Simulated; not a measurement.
**PBE against PBEsol: Nb, strain tensor (xx, yy, zz, yz, xz, xy) = (−0.92, +0.42, +0.05, −1.16, −0.05, −1.24) %**

The reference is Nb in the bcc (W type) structure (space group Im-3m, No. 229; a = 3.311 Å; relaxed with 0.1 eV smearing). Axes: x, y, z lie along the cube axes.

(Cell as relaxed with PBE.)

Levels (PAW, earlier PAW set): PBE (420 eV, without spin-orbit coupling); PBEsol (420 eV, no SOC).

Each level relaxes its own structure.

```json
[
 {"base": "volume per atom", "PBE": "18.16 Å³", "PBEsol": "17.53 Å³"},
 {"base": "lattice parameter a", "PBE": "3.311 Å", "PBEsol": "3.273 Å"},
 {"base": "band gap", "PBE": "zero", "PBEsol": "zero"}
]
```

Now apply this change: strain tensor (xx, yy, zz, yz, xz, xy) = (−0.92, +0.42, +0.05, −1.16, −0.05, −1.24) %; the atoms relax in the strained cell.

```tsv
quantity	PBE	PBEsol
energy relative to the base (free energy F)	+1.9 meV/atom	…
pressure (mean of the normal stresses, compression positive)	0.8 GPa	…
```

Q: What does PBEsol give?

A: 
- energy relative to the base (free energy F), PBEsol: +1.8 meV/atom
- pressure (mean of the normal stresses, compression positive), PBEsol: 0.9 GPa

The two differ in detail. Neither level is exact; PBEsol is the comparison here, not a measurement.

No phonon test of stability was made. All final runs are without spin polarisation.
